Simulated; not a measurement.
Starting geometry of a relaxation of a model of amorphous Hf36O70, as a machine-learned potential (CHGNet) left it. It is a model cell: composition and starting density were chosen by hand, and all elements were melted together. Formal charges leave 4 electrons over.

```xyz
106
Lattice="11.2098 0.0000 0.0000 0.0000 11.2098 0.0000 0.0000 0.0000 11.2098" Properties=species:S:1:pos:R:3 pbc="T T T"
Hf     0.8396     2.2187    10.0403
Hf     6.2285    10.4574     6.5655
Hf     8.6893     6.7017     0.5524
Hf    10.4439     1.6914     1.8386
Hf     5.4521    10.2172     3.2983
Hf     8.8025     3.5368    10.7566
Hf    11.1232     1.1992     5.1258
Hf     8.8582     3.7930     6.0155
Hf     7.9502     9.1978     9.1634
Hf     1.4873     6.8591     5.7595
Hf     5.5124     5.8405    10.0452
Hf     0.6346     5.1411     0.5251
Hf     7.6529     6.6138     7.1065
Hf     3.2711     5.5818     2.3908
Hf     1.0505     4.0550     4.2982
Hf     2.0717     8.0130    10.7601
Hf     2.5948    11.1261     0.9204
Hf     8.5197    10.6907     3.2405
Hf     4.6018     7.7578     6.7583
Hf     2.4180    10.3595     5.0983
Hf     6.3565     3.1827     8.3925
Hf     3.8767     1.9290     5.5614
Hf     0.3466    10.0073     7.7719
Hf     3.9451     2.6663    11.1216
Hf    10.7445     6.3944     8.4366
Hf    10.5673    10.1626    10.8280
Hf     5.2076     8.7479     0.3586
Hf     9.8970     6.9206     3.6532
Hf     6.5730     7.2201     3.8658
Hf     0.3115     9.5206     2.9098
Hf     2.7540     4.3272     7.5784
Hf     6.9290     0.7629    11.1918
Hf     3.8098    11.1392     8.8058
Hf     5.7410     4.4145     5.2148
Hf     6.2963     3.8691     2.1417
Hf     9.1991     0.9337     8.5121
O      5.1502     1.2190     9.9460
O      1.7710     2.8829     8.4002
O      4.3553    10.2461     1.5808
O      6.4164     9.9147    10.5238
O      8.5854     1.9606     0.9541
O      9.5108     1.0829     3.7795
O     10.0886     2.6664     9.3667
O      0.7640     9.1021     9.5922
O      4.2629     0.0298     4.6171
O      1.0477     9.3046     0.9038
O      4.8342     0.8238     7.0962
O      4.5831     4.0509     9.3294
O      0.5925     7.8406     3.9225
O     10.7222     3.1323     5.6244
O      1.6142     4.4682     2.3243
O      3.4234     9.7736    10.4871
O      2.0567     3.6985    10.9767
O      0.9652     5.4363     7.2915
O      8.0783     6.9156     2.5237
O      2.8408     8.4642     5.7014
O     10.0840    10.7160     1.7501
O      0.2276     7.9401     7.1544
O      9.4895     8.9789     3.5730
O      2.5629     5.8239     4.2732
O      9.6860     9.8726     8.5647
O      5.9043     2.3347     0.9625
O      7.4494    11.0236     8.0048
O      8.7187    11.1112    10.4115
O      0.0207     0.3514     9.3635
O      4.6147     4.5744     1.0138
O      7.0670    10.8535     4.6825
O      8.2822     6.8970     5.1115
O      5.7666     6.6870     8.2854
O      2.6514     1.0572    10.1900
O     11.0376     5.5881     4.7204
O      9.3998     5.3329     7.2113
O      7.1551     4.5718     9.6437
O     10.4797     0.4963     6.9017
O      0.3644    10.3533     4.8916
O      5.5333     8.8224     4.9644
O      9.8016     5.4326    10.4846
O      5.7267     8.3413     2.3684
O     10.7530     3.3449     0.5923
O      3.3121     1.6373     1.4507
O      7.7603     4.6617     1.0889
O     10.4573     6.2841     1.7341
O      9.2381     8.5305    11.0121
O      0.4715     2.3235     3.3300
O      6.9899     4.5559     6.9086
O      0.6211     0.8532     0.6068
O      8.1792     2.3614     7.1993
O      6.9683    10.9400     1.9815
O      7.5739     2.0969     9.7036
O      2.2498    10.6779     7.4514
O      1.9961     1.1576     5.3497
O      6.6934     7.1485    11.1336
O      4.7105     3.4713     6.8017
O      5.4371     5.5228     3.2936
O      4.9108     2.9231     4.0969
O      3.2575     6.3197     7.0313
O      4.0907     7.2776    10.6343
O      4.7175     9.5223     7.7888
O      2.4717     3.5968     5.6928
O      7.4944     3.9327     4.3137
O      5.7864     6.4288     5.6766
O      2.0926    10.4844     3.0094
O      2.1612     6.6641     1.1506
O      7.1299     8.6530     7.1980
O      0.9533     6.4222    10.0490
O      8.8054     7.3237     8.6323
```

Method: PBE, scalar-relativistic without spin-orbit coupling (plane waves to 420 eV, PAW). Sampling: the zone centre alone; Fermi-Dirac width 0.02 eV; no spin polarisation. The cell may change its volume, not its shape.

Cut-offs for bonds: Hf-Hf 3.34 Å, Hf-O 2.66 Å, O-O 1.58 Å. Two cations that share two anions don't count as bonded, nor two that share one unless they lie closer than Hf-Hf 3.25 Å.

**Question.** What does the relaxation do?

**Answer.** The energy falls by 30 meV/atom in 17 steps, and the largest force component goes from 1.51 to 0.016 eV/Å. The calculation finished and met its thresholds. The volume changes by -3.2 %, to 1363.4 Å³ (the energy change holds a step of up to some meV/atom where a fresh plane-wave basis is taken at the new cell). Stress components of up to 3.2 GPa stay. Mean coordination at one set of cut-offs (metal atoms count anions alone where O, N, F or Cl are present): Hf 6.25 to 6.39, O 3.21 to 3.29. A later run seeded with moments lost them.

**Question.** Which 6 atoms move most, and how (Å, apart from the cell's own change and a common shift)?

**Answer.** 
```tsv
atom	dx	dy	dz
O102	0.37	-0.42	0.08
O78	-0.50	-0.13	-0.05
O75	0.22	-0.18	0.37
O39	0.20	0.30	-0.23
O37	0.03	0.30	-0.13
O59	0.21	0.04	0.21
```
